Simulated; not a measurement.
System: CdCO3 (R-3c, No. 167). Method: LDA (PAW).

Run with plane-wave cutoff 520 eV, 8×8×8 k mesh, Fermi–Dirac smearing 0.01 eV, scalar-relativistic PAW data made under PBE.

Cell (relaxed at this level):

```cif
data_C2Cd2O6
_chemical_formula_sum 'Cd2 O6 C2'
_space_group_name_H-M_alt 'P 1'
_space_group_IT_number 1
_cell_length_a 5.96020
_cell_length_b 5.96020
_cell_length_c 5.96020
_cell_angle_alpha 48.539
_cell_angle_beta 48.539
_cell_angle_gamma 48.539
loop_
_space_group_symop_operation_xyz
  'x, y, z'
loop_
_atom_site_label
_atom_site_type_symbol
_atom_site_fract_x
_atom_site_fract_y
_atom_site_fract_z
_atom_site_occupancy
Cd1 Cd 0.50000 0.50000 0.50000 1
Cd2 Cd 0.00000 0.00000 0.00000 1
O1 O 0.01153 0.75000 0.48847 1
O2 O 0.98847 0.25000 0.51153 1
O3 O 0.75000 0.48847 0.01153 1
O4 O 0.25000 0.51153 0.98847 1
O5 O 0.48847 0.01153 0.75000 1
O6 O 0.51153 0.98847 0.25000 1
C1 C 0.75000 0.75000 0.75000 1
C2 C 0.25000 0.25000 0.25000 1
```

Question: What does this level give for the band gap and bulk modulus?

Answer: 
band gap: 2.99 eV (on the SCF k mesh)
bulk modulus: 109 GPa

Note: the bulk modulus is −V dP/dV from two relaxed cells at ±2 % in volume.

Spin–orbit coupling is not included.

The computed numbers hold no vibrational or temperature effects.
